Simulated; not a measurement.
The slab is Si(100) surface of dimers buckled in the p(2x2) pattern, one row of 4 dimers, 5 layers, bottom layer H-capped and fixed; cell 7.7 x 15.3 Å; about 6 Å thick over the host's atoms, 24 atoms held; the lower dihydride is canted and the layers over it are shifted sideways by a few tenths of an Å, alike in all states. Calculation: PBE-D3(BJ) (plane waves to 420 eV, PAW). Sampling: 2x1x1 k points. The slab states were run without spin polarisation. No spin-orbit coupling. Slab thickness, cell and mesh are as stated and are not converged limits. Energies are static: no zero-point or thermal part. Each state was relaxed from one prepared geometry.

One HfCl4 a cell is brought to Si(100) with buckled dimers. Relaxed result near the molecule:

```
atom     x (Å)  y (Å)   z (Å)
------  ------  -----  ------
Si(28)   1.661  8.295   7.658
Si(30)   4.019  8.340   7.409
Hf(a0)   1.863  7.825  10.342
Cl(a1)   4.397  8.539   9.574
Cl(a2)  -0.308  6.999  10.357
Cl(a3)   1.762  9.739  11.646
Cl(a4)   2.939  5.926  11.170
```

### Question
What is the energy change on arrival against the free HfCl4 and the slab before, and how much of it is dispersion?

### Answer
-1.42 eV (negative: bound); the D3 term gives -0.57 eV of it. Bonds to the surface: Si(28)-Hf(a0) 2.73 Å, Si(30)-Cl(a1) 2.21 Å. A bond of the molecule or of the site has already stretched, broken or formed on arrival.
